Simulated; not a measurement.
Here is the system:

```xyz
5
Lattice="3.0296 1.7491 2.4935 -3.0296 1.7491 2.4935 0.0000 -3.4982 2.4935" Properties=species:S:1:pos:R:3 pbc="T T T"
Ba     0.0000     0.0000     0.1481
Ti     0.0000     0.0000     3.9861
O     -1.4285     0.8248     4.7836
O      0.0000    -1.6495     4.7836
O      1.4285     0.8248     4.7836
```

No spin polarisation.

All numbers come from PBE, PAW, 420 eV (without spin-orbit coupling), earlier PAW set. Γ-centred 8×8×8 mesh, Fermi–Dirac width 0.05 eV.

Question: Predict the pressure and space group.

Answer: The pressure (mean of the normal stresses, compression positive) is -9.16 GPa and the space group is R3m (No. 160).

The cells carry an imposed strain or load. Whether these cells are dynamically stable was not tested. All final runs are without spin polarisation. The cell was made from BaTiO3 (space group R3m, No. 160) by this change: isotropic strain +5.79 %. This is not the structure that BaTiO3 has at room temperature and ambient pressure.
